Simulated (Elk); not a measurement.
Several settings converged on TiC (I4mm, 2 atoms in the cell)

```
TiC
1.0
    0.00000     2.15850     2.15850
    2.15850     0.00000     2.15850
    2.15850     2.15850     0.00000
Ti C
1 1
Direct
  0.01158   0.01158   0.98842
  0.50000   0.50000   0.50000
```

Base method: PBE, all-electron FP-LAPW, Elk's shipped species files, default APW+lo basis (Elk).

Base settings: xctype = 20; rgkmax = 7; stype = 3; swidth = 0.00367493 Ha; ngridk = 6 6 6; rmtscf = 0.89.

**The k-point mesh**

The second cell is the first with its lattice scaled by 0.98.

Only quantities that move along the ladder and can be compared are tabulated.

| ngridk | free energy less the last step's (meV/atom) | energy of the compressed cell less the first (meV/atom) |
|---|---|---|
| 2 2 2 | 699.20 | 97.98 |
| 4 4 4 | 23.65 | 46.54 |
| 6 6 6 | 2.98 | 52.03 |
| 7 7 7 | 2.56 | 49.16 |
| 9 9 9 | 0.91 | 50.15 |
| 12 12 12 | 0.00 | 50.48 |

Coarsest ngridk that holds the energy of the compressed cell less the first within 2 meV/atom of the last step, with all finer ones: 6 6 6; the step before is off by 3.9 meV/atom.

Coarsest ngridk that holds the free energy within 2 meV/atom of the last step, with all finer ones: 9 9 9; the step before is off by 2.6 meV/atom.

**The k-point mesh at a smearing width of 0.02 eV**

In this ladder: swidth = 0.000734986 Ha.

Only quantities that move along the ladder and can be compared are tabulated.

```tsv
ngridk	free energy less the last step's (meV/atom)
5 5 5	17.92
6 6 6	3.94
7 7 7	3.89
10 10 10	0.57
12 12 12	0.00
```

Coarsest ngridk that holds the free energy within 2 meV/atom of the last step, with all finer ones: 10 10 10; the step before is off by 3.9 meV/atom.

Two neighbours can agree and both be off: 6 6 6 and 7 7 7 differ by 0.04 meV/atom in the free energy, yet lie about 3.9 meV/atom from the last step.

**The k-point mesh at a smearing width of 0.3 eV**

In this ladder: swidth = 0.0110248 Ha.

Only quantities that move along the ladder and can be compared are tabulated.

| ngridk | free energy less the last step's (meV/atom) |
|---|---|
| 5 5 5 | 5.54 |
| 6 6 6 | 0.90 |
| 7 7 7 | 1.56 |
| 12 12 12 | 0.00 |

Coarsest ngridk that holds the free energy within 5 meV/atom of the last step, with all finer ones: 6 6 6; the step before is off by 5.5 meV/atom.

On the base run: the starting cell has typed, rounded lattice constants, without a prior relaxation at this level. Its lattice was rescaled by up to half a per cent. One atom was moved a little off its site on purpose. Spin polarisation is off. Values depend on the basis (sphere radii, cutoffs, local orbitals), which need not be converged. Without a gap this mesh is coarse (it stands for a supercell whose shortest vector is 18 Å).
